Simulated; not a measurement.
A 118-atom cell of Ga vacancy + O vacancy in beta Ga2O3, charge +1, off equilibrium (a step of a relaxation). Computed with PBE, PAW (plane waves to 420 eV). 2×2×2 shifted k-points, spin-polarised from a moment of 2 μB. The relaxation began from the geometry relaxed at the charge before, with small random moves.

```
118
Lattice="12.455 0.000 0.002 0.000 9.250 0.000 -2.785 0.000 11.420" Properties=species:S:1:pos:R:3 pbc="T T T"
Ga     1.545     1.468     1.787
Ga     3.258    -0.042     3.908
Ga     4.839     1.546     1.150
Ga     6.135     1.516     4.544
Ga     7.722    -0.005     1.742
Ga     9.278     1.557     3.852
Ga    11.037     0.012     1.189
O      1.881    -0.038     0.576
O      1.441    -0.009     3.116
O      3.474     1.551     2.453
O      2.974     1.534     5.064
O      5.815    -0.005     1.439
O      5.189    -0.036     4.225
O      8.106     1.554     0.617
O      7.491     1.553     3.202
O      9.634     0.037     2.495
O      9.180     0.043     5.057
O     12.023     1.525     1.599
Ga    -1.411    -0.021    10.232
Ga     0.115     1.543     7.629
Ga     1.930    -0.007     9.647
Ga     3.457     1.518     6.861
Ga     4.855     1.548    10.233
Ga     6.385    -0.017     7.492
Ga     8.117     1.533     9.637
Ga     9.650     0.007     6.869
O     -2.393     1.524     9.922
O      0.463     0.014     6.381
O     -0.024    -0.012     8.957
O      2.074     1.492     8.158
O      1.575     1.542    10.779
O      4.449    -0.026     7.164
O      3.864    -0.002     9.956
O      6.715     1.531     6.307
O      6.219     1.535     8.919
O      8.296    -0.014     8.170
O      7.807    -0.014    10.808
O     10.691     1.530     7.111
Ga     0.761     3.790     4.747
Ga     1.533     4.602     1.731
Ga     3.345     3.025     3.807
Ga     4.820     4.639     1.195
Ga     6.267     4.615     4.524
Ga     7.742     3.111     1.749
Ga     9.647     4.586     3.885
Ga    11.066     3.064     1.183
O     -0.803     4.733     4.308
O      1.852     3.035     0.623
O      1.413     3.096     3.182
O      3.443     4.635     2.502
O      2.646     4.526     5.098
O      5.810     3.098     1.470
O      5.210     3.103     4.257
O      8.131     4.627     0.603
O      7.639     4.606     3.226
O      9.705     3.052     2.526
O      9.353     3.044     5.055
O     12.043     4.613     1.477
Ga    -1.403     3.059    10.256
Ga     0.105     4.658     7.612
Ga     1.898     3.112     9.682
Ga     3.372     4.592     6.881
Ga     4.858     4.623    10.222
Ga     6.380     3.073     7.490
Ga     8.132     4.601     9.624
Ga     9.685     3.078     6.892
O     -2.380     4.606     9.946
O      0.474     3.109     6.406
O     -0.017     3.063     8.953
O      2.038     4.633     8.226
O      1.525     4.635    10.831
O      4.423     3.083     7.142
O      3.844     3.087     9.937
O      6.764     4.601     6.311
O      6.226     4.612     8.912
O      8.306     3.066     8.182
O      7.797     3.068    10.810
O     10.657     4.631     7.189
Ga    -0.007     6.425     4.549
Ga     1.568     7.702     1.815
Ga     3.286     6.177     3.857
Ga     4.827     7.698     1.170
Ga     6.192     7.679     4.522
Ga     7.763     6.147     1.784
Ga     9.480     7.697     3.846
Ga    11.042     6.142     1.154
O     -1.039     7.908     4.218
O      1.845     6.163     0.627
O      1.366     6.215     3.239
O      3.478     7.672     2.480
O      2.943     7.673     5.091
O      5.834     6.164     1.480
O      5.194     6.116     4.273
O      8.126     7.699     0.620
O      7.588     7.691     3.224
O      9.700     6.148     2.489
O      9.251     6.147     5.052
O     12.005     7.697     1.550
Ga    -1.403     6.150    10.258
Ga     0.131     7.703     7.604
Ga     1.922     6.150     9.676
Ga     3.452     7.677     6.879
Ga     4.859     7.703    10.243
Ga     6.375     6.134     7.479
Ga     8.109     7.694     9.627
Ga     9.649     6.160     6.866
O     -2.394     7.685     9.912
O      0.486     6.211     6.354
O     -0.026     6.183     8.947
O      2.075     7.735     8.185
O      1.571     7.700    10.794
O      4.415     6.107     7.127
O      3.857     6.166     9.937
O      6.718     7.681     6.308
O      6.213     7.693     8.918
O      8.297     6.165     8.176
O      7.790     6.151    10.787
O     10.667     7.715     7.096
```

Problem. Which atoms (counted from 1) feel the largest forces, and how much energy is released by the end of this relaxation?

Solution. 
```csv
atom,Fx,Fy,Fz,size (eV/Å)
Ga20,0.34,0.08,-1.26,1.30
Ga2,-1.17,0.24,0.23,1.22
Ga39,-0.68,-0.73,0.47,1.10
Ga80,-0.70,0.68,0.48,1.09
Ga60,0.06,-0.18,-1.01,1.03
Ga100,0.15,0.12,-1.01,1.03
```
Relaxation lowers the energy by 0.46 eV.
